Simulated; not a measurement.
Band offset of Si/GaP (110) on Si by the potential line-up, from a (110) superlattice of 5 layers of Si and 13 of GaP (both in the zinc blende type), in-plane lattice that of Si; the cell holds Si10Ga13P13. Offsets are the edge of GaP less that of Si.

Values marked by level come from PBE (plane waves to 420 eV, PAW); r2SCAN (plane waves to 500 eV, PAW); HSE06 (plane waves to 420 eV, PAW). Geometries and values that name no level are of the first. Spin–orbit coupling is left out; PBE gaps are too small against experiment. Its k-point mesh 6×5×1, Fermi–Dirac width 0.01 eV. HSE06 ran on meshes of its own (5×4×5); its edges and gaps are taken over the mesh and over extra points off it, mostly where PBE has its edges.

```json
[
 {"quantity (eV)": "valence edge over the bulk's mean potential (HSE06)", "Si": "4.333", "GaP": "3.038"},
 {"quantity (eV)": "conduction edge over the same (HSE06)", "Si": "5.494", "GaP": "5.296"}
]
```

In the superlattice the mean electrostatic potential energy in GaP lies +0.920 eV against that in Si (PBE).

### Question
Work out the offsets and the type of alignment.

### Answer
Valence: 3.038 − (4.333) + (+0.920) = -0.38 eV. Conduction: 5.296 − (5.494) + (+0.920) = +0.72 eV. The junction is type I (straddling).
